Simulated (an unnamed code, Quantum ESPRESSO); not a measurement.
An unnamed-code input for a self-consistent single point of Mg6CuBi (P1, 8 atoms in the cell) (DFT, PBEsol, plane waves, PAW files made with PBE):

Unnamed-code input:
```yaml
crystal:
  lattice:
    - [4.98487000, 0.00000000, 0.00000000]
    - [0.00000000, 3.24580500, 5.45746500]
    - [0.00000000, -3.24580500, 5.45746500]
  atoms:
    - { symbol: Mg, position_ang: [2.50003194, 1.66936620, 6.37616920] }
    - { symbol: Mg, position_ang: [2.49898013, -1.58393012, 6.40216856] }
    - { symbol: Mg, position_ang: [0.04944991, 1.73134485, 4.49783527] }
    - { symbol: Mg, position_ang: [-0.00854905, -1.80488180, 4.53408375] }
    - { symbol: Mg, position_ang: [-0.00453125, -0.00595605, 7.35336105] }
    - { symbol: Mg, position_ang: [0.02924125, -0.06135545, 1.68847964] }
    - { symbol: Cu, position_ang: [2.44812449, 0.08315752, 9.11372642] }
    - { symbol: Bi, position_ang: [2.45698260, -0.02774514, 3.69378695] }
kpoints:
  mp_grid: { grid: [4, 3, 3] }
hamiltonian:
  xc: pbesol
  pseudopotentials: { paw: { folder: ./paw }, kind: paw }
scf:
  occupations: { method: gaussian, width: 0.136 }
output:
  forces: true
  eigenvalues: true
  stress: true
```

Task: Give the Quantum ESPRESSO input for the same structure, mesh, smearing and functional.

Result: One input that does it (others would too):

```fortran
&control
    calculation = 'scf'
    prefix = 'Mg6CuBi'
    outdir = './out'
    pseudo_dir = './'
    tprnfor = .true.
    tstress = .true.
/
&system
    ibrav = 0
    nat = 8
    ntyp = 3
    ecutwfc = 95
    occupations = 'smearing'
    smearing = 'gaussian'
    degauss = 0.0099958
/
&electrons
    conv_thr = 1.0d-10
    mixing_beta = 0.7
/
ATOMIC_SPECIES
Mg    24.3050  Mg.upf
Cu    63.5460  Cu.upf
Bi   208.9804  Bi.upf
CELL_PARAMETERS angstrom
   4.9848700000     0.0000000000     0.0000000000
   0.0000000000     3.2458050000     5.4574650000
   0.0000000000    -3.2458050000     5.4574650000
ATOMIC_POSITIONS crystal
Mg    0.5015240000    0.8413270000    0.3270120000
Mg    0.5013130000    0.3425550000    0.8305480000
Mg    0.0099200000    0.6787860000    0.1453760000
Mg   -0.0017150000    0.1373690000    0.6934350000
Mg   -0.0009090000    0.6727800000    0.6746150000
Mg    0.0058660000    0.1452430000    0.1641460000
Cu    0.4911110000    0.8477880000    0.8221680000
Bi    0.4928880000    0.3341420000    0.3426900000
K_POINTS automatic
4 3 3  0 0 0
```

Basis, cutoffs, solver keys and any potentials are the target program's own. This input uses DFT, PBEsol, plane waves, PseudoDojo standard norm-conserving (PBESOL) pseudopotentials.

The starting cell comes from a database of computed structures (which also holds hypothetical and non-ambient phases and stackings), without a prior relaxation at this level. For this run, on top of that: atoms moved at random.
